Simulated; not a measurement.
MgSe (P6_3mc): band-edge transport data

Given:

```xyz
4
Lattice="4.2569 0.0000 0.0000 -2.1285 3.6866 0.0000 0.0000 0.0000 6.8650" Properties=species:S:1:pos:R:3 pbc="T T T"
Mg     2.1285     1.2289     3.4191
Mg     0.0000     2.4577     6.8517
Se     2.1285     1.2289     6.0203
Se     0.0000     2.4577     2.5878
```

Computed with PBE with spin-orbit coupling, rigid bands (plane waves, PAW). Condition of this run: functional PBE, cell relaxed with it. Geometry: cell and atoms relaxed with PBE.

```json
{
 "band_gap": "2.45 eV",
 "electron conductivity mass (300 K, dilute)": "0.21 (x), 0.21 (y), 0.193 (z) mₑ",
 "hole conductivity mass (300 K, dilute)": "2.3 (x), 2.3 (y), 0.84 (z) mₑ",
 "effective density of states N_c (300 K)": "2.3e18 cm⁻³",
 "effective density of states N_v (300 K)": "4.9e19 cm⁻³",
 "density_of_states_mass_electrons": "0.20 mₑ",
 "density_of_states_mass_holes": "1.56 mₑ",
 "Seebeck coefficient, n-type 1e19 cm⁻³, 300 K": "-115 μV/K",
 "best n-type power factor at 300 K for τ = 10 fs (best axis; densities from 1e16 to 1e21 cm⁻³ tried, whether or not they can be reached)": "1.86 μW/(cm·K²) at 1e19 cm⁻³",
 "Seebeck coefficient, p-type 1e19 cm⁻³, 300 K": "382 μV/K",
 "best p-type power factor at 300 K for τ = 10 fs (best axis; densities from 1e16 to 1e21 cm⁻³ tried, whether or not they can be reached)": "8.2 μW/(cm·K²) at 3e20 cm⁻³"
}
```

Rigid bands; masses and Seebeck coefficients take one relaxation time τ for all states and one kind of carrier; polarons and phonon drag are left out.

MgSe (P6_3mc) is not the form stable at room temperature and pressure; it is a metastable, high-pressure, high- or low-temperature or hypothetical form.
